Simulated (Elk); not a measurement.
Worked example: self-consistent single point of BP (R3m, 2 atoms in the cell) in Elk.

Method of the run: PBE, all-electron FP-LAPW, Elk's shipped species files, default APW+lo basis (Elk).

The change in words: lattice scaled by 0.98; rgkmax: 7 → 10.84. Reference geometry:
```
BP
1.0
    0.00000     2.28135     2.28135
    2.28135     0.00000     2.28135
    2.28135     2.28135     0.00000
B P
1 1
Direct
  0.00633   0.00633   0.00633
  0.25000   0.25000   0.25000
```

Reference input (self-consistent single point, DFT, PBE, all-electron FP-LAPW, Elk's shipped species files, default APW+lo basis): xctype = 20; rgkmax = 7; stype = 3; swidth = 0.00183747 Ha; ngridk = 3 3 3; rmtscf = 0.85. This run's input differs from it in these lines:

```diff
@@ -7,3 +7,3 @@
 rgkmax
-  7.0
+  10.84
 
@@ -19,5 +19,5 @@
 avec
-    0.0000000000    4.3111266944    4.3111266944
-    4.3111266944    0.0000000000    4.3111266944
-    4.3111266944    4.3111266944    0.0000000000
+    0.0000000000    4.2249041605    4.2249041605
+    4.2249041605    0.0000000000    4.2249041605
+    4.2249041605    4.2249041605    0.0000000000
```

Log, with long lists cut:

```
│ Self-consistent loop started │
│ Loop number : 1 │
 total energy                :     -368.559528357
│ Loop number : 2 │
 total energy                :     -368.547964431
RMS change in Kohn-Sham potential (target) :    4.076347830     (  0.1000000000E-05)
Absolute change in total energy (target)   :   0.1156392631E-01 (  0.1000000000E-03)
│ Loop number : 3 │
 total energy                :      2530.36154104
RMS change in Kohn-Sham potential (target) :    442.8254665     (  0.1000000000E-05)
Absolute change in total energy (target)   :    2898.912396     (  0.1000000000E-03)
│ Loop number : 4 │
   [... lines left out ...]
Absolute change in total energy (target)   :    8.406487399     (  0.1000000000E-03)
│ Loop number : 198 │
 total energy                :     -538.337349809
RMS change in Kohn-Sham potential (target) :    6.077797056     (  0.1000000000E-05)
Absolute change in total energy (target)   :    17.67525493     (  0.1000000000E-03)
│ Loop number : 199 │
 total energy                :     -537.274162124
RMS change in Kohn-Sham potential (target) :    6.162448266     (  0.1000000000E-05)
Absolute change in total energy (target)   :    3.355626047     (  0.1000000000E-03)
│ Loop number : 200 │
Reached self-consistent loops maximum

Energies :
 Fermi                       :      21.1741406561
 total energy                :     -426.386494490

Density of states at Fermi energy :    60.46961916
 (states/Hartree/unit cell)

Estimated indirect band gap :   0.2724931392E-11
 from k-point      4 to k-point      6
Estimated direct band gap   :    23.91896691
 at k-point      6

Charges :
 core                        :    12.00000000
 valence                     :    8.000000000
 interstitial                :    6.258202469
 muffin-tins (core leakage)
  species :    1 (B)
   atom    1                 :    2.592132127     (  0.3541053714E-03)
  species :    2 (P)
   atom    1                 :    11.14966540     (  0.1560750013E-02)
 total in muffin-tins        :    13.74179753
 total calculated charge     :    14.36386423
 total charge                :    20.00000000
 error                       :    5.636135773

│ Self-consistent loop stopped │
```

The run ended unconverged after 200 iterations. 

The starting cell has typed, rounded lattice constants, without a prior relaxation at this level. Its lattice was rescaled by up to half a per cent. One atom was moved a little off its site on purpose. For this run, on top of that: lattice scaled by 0.98. Values depend on the basis (sphere radii, cutoffs, local orbitals), which need not be converged. The self-consistent loop diverged: the total energy jumps by up to thousands of hartree between loops, and Elk warned of eigenvalues thousands of hartree below the lowest linearisation energy. Such spurious states point to a numerically unstable basis at this high rgkmax, not to one that is too small.

The last loop's energy, Fermi level, gaps and charges have no physical meaning: the integrated charge misses 5.6 of 20 electrons.

Cost on one core of a shared machine: roughly 6 min.
